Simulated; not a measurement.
A structure of InS on InS (InS a predicted or substrate-bound sheet, here free) off equilibrium:

```yaml
crystal:
  lattice:
    - [3.87341, 0.00000, 0.00000]
    - [-1.93670, 3.35447, 0.00000]
    - [0.00000, 0.00000, 31.50000]
  atoms:
    - { symbol: S, position: [0.66667, 0.33333, 0.28571] }
    - { symbol: In, position: [0.33333, 0.66667, 0.32349] }
    - { symbol: In, position: [0.33333, 0.66667, 0.41302] }
    - { symbol: S, position: [0.66667, 0.33333, 0.45079] }
    - { symbol: S, position: [0.00000, 0.00000, 0.54921] }
    - { symbol: In, position: [0.33333, 0.66667, 0.58698] }
    - { symbol: In, position: [0.33333, 0.66667, 0.67651] }
    - { symbol: S, position: [0.00000, 0.00000, 0.71429] }
```

Method: PBE (plane waves to 420 eV, PAW). Spin–orbit coupling is left out. Its k-point mesh 9×9×1, Fermi–Dirac width 0.01 eV. A dipole correction is on.

Q: What forces act on the atoms (eV/Å, in the order given)?

A: 
| atom | Fx | Fy | Fz |
|---|---|---|---|
| S1 | 0.000 | 0.000 | -0.097 |
| In2 | 0.000 | 0.000 | 0.070 |
| In3 | 0.000 | 0.000 | -0.091 |
| S4 | 0.000 | 0.000 | 0.026 |
| S5 | 0.000 | 0.000 | -0.026 |
| In6 | 0.000 | 0.000 | 0.090 |
| In7 | 0.000 | 0.000 | -0.070 |
| S8 | 0.000 | 0.000 | 0.098 |
